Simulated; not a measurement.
**Convergence study of the k-point mesh at a smearing width of 0.05 eV for Ni (Fm-3m, 1 atom in the cell)**

```
CELL_PARAMETERS angstrom
      0.00000     1.75472     1.75472
      1.75472     0.00000     1.75472
      1.75472     1.75472     0.00000
ATOMIC_POSITIONS crystal
  Ni 0.00000 0.00000 0.00000
```
Moments meant for the start (each program seeds them in its own way; μB, in the order of the atoms Ni): 1.0.

Level of theory: PBE (plane waves, PAW).

Base settings: basis.ecutwfc = 420 eV; kpoints.mp_grid.grid = 16 16 16; hamiltonian.xc = pbe; hamiltonian.pseudopotentials = {kind: paw} (the program's default PAW files); magnetization.spin_polarized = true; scf.occupations.method = gaussian; scf.occupations.width = 0.1 eV.

In this ladder: scf.occupations.width = 0.05 eV.

The second cell is the first with its lattice scaled by 0.98.

Only quantities that move along the ladder and can be compared are tabulated.

The count of work is k-points × plane waves × bands × iterations; it is no time. 

The starting cell has typed, rounded lattice constants, without a prior relaxation at this level. Its lattice was rescaled by up to half a per cent. With one magnetic atom in the cell only a parallel order is possible. The program's pressure includes its estimate of the finite-basis (Pulay) stress.

Steps (kpoints.mp_grid.grid): 6 6 6; 7 7 7; 8 8 8; 10 10 10; 12 12 12; 14 14 14; 18 18 18; 21 21 21; 26 26 26; 31 31 31; 38 38 38.

### Question
What is the coarsest kpoints.mp_grid.grid that holds the energy of the compressed cell less the first within 0.5 meV/atom of the last step, with all finer ones?

### Answer
26 26 26, at 0.38 of the last step's count of work; the step before is off by 0.76 meV/atom.

### Question
What is the state of the pressure at the end of the ladder?

### Answer
It falls by 0.06 GPa over the last two steps, after a rise up to 26 26 26. The ladder doesn't show it settled more tightly than that.

### Question
What is the coarsest kpoints.mp_grid.grid that holds the free energy within 1 meV/atom of the last step, with all finer ones?

### Answer
21 21 21, at 0.22 of the last step's count of work; the step before is off by 1.6 meV/atom.

```tsv
kpoints.mp_grid.grid	free energy less the last step's (meV/atom)	energy of the compressed cell less the first (meV/atom)	pressure (GPa)	net moment (μB/atom)	count of work / last
6 6 6	-25.55	29.76	0.64	0.639	0.0093
7 7 7	10.63	29.16	0.56	0.431	0.031
8 8 8	-0.23	34.58	1.79	0.699	0.015
10 10 10	-3.34	35.82	2.10	0.734	0.030
12 12 12	0.11	35.33	2.00	0.695	0.046
14 14 14	3.63	32.03	1.31	0.594	0.072
18 18 18	-1.57	32.71	1.39	0.621	0.15
21 21 21	0.54	32.53	1.44	0.621	0.22
26 26 26	0.41	33.24	1.65	0.653	0.38
31 31 31	0.06	33.48	1.62	0.651	0.66
38 38 38	0.00	33.29	1.59	0.646	1.0
```

The energy difference between the two cells stays within 1 meV/atom of the last step's from 18 18 18 on, the total only from 21 21 21 on. Yet the errors of the two cells don't reliably cancel: at 8 8 8, 12 12 12, 21 21 21 and 31 31 31 the difference is further from its last value than the total is.

Keys are those of the program.
